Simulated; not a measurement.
Reference: GaP (F-43m), PBEsol with spin-orbit coupling, rigid bands (plane waves, PAW); geometry: cell and atoms relaxed with PBEsol.

Space group F-43m (No. 216); a = b = c = 5.439 Å, α = β = γ = 90.00°

```csv
atom,site,symmetry,x,y,z
Ga,4a,-43m,0.0000,0.0000,0.0000
P,4d,-43m,0.7500,0.7500,0.7500
```
(The calculation used a cell of 2 atoms; values per cell refer to that cell.)

| Property | Result |
|---|---|
| band gap | 1.43 eV |
| electron conductivity mass | 0.35 mₑ |
| hole conductivity mass | 0.48 mₑ |
| Seebeck coefficient, n-type 1e19 cm⁻³ | -332 μV/K |

Replace Ga by In on the same sites and relax. What happens?

InP (F-43m): volume per atom 20.1 to 25.4 Å³; band gap falls (1.43 eV to 0.54 eV); electron conductivity mass falls (0.35 mₑ to 0.056 mₑ); hole conductivity mass rises (0.48 mₑ to 0.56 mₑ); Seebeck coefficient, n-type 1e19 cm⁻³ falls in size (-332 μV/K to -44 μV/K).

Swap Ga for B, keeping the structure type. How do these values move?

BP (F-43m): volume per atom 20.1 to 11.5 Å³; band gap falls (1.43 eV to 1.10 eV); electron conductivity mass falls (0.35 mₑ to 0.33 mₑ); hole conductivity mass falls (0.48 mₑ to 0.42 mₑ); Seebeck coefficient, n-type 1e19 cm⁻³ stays about the same (-332 μV/K to -336 μV/K).

Replace Ga by Al on the same sites and relax. What happens?

AlP (F-43m): volume per atom 20.1 to 20.5 Å³; band gap stays about the same (1.43 eV to 1.43 eV); electron conductivity mass falls (0.35 mₑ to 0.33 mₑ); hole conductivity mass rises (0.48 mₑ to 0.68 mₑ); Seebeck coefficient, n-type 1e19 cm⁻³ falls in size (-332 μV/K to -262 μV/K).

Moves up to 5 % count as about the same. Masses are for dilute carriers at 300 K, harmonic means over directions unless an axis is named. Seebeck coefficients are for the stated density at 300 K, with one relaxation time for all states and whether or not that doping can be reached.
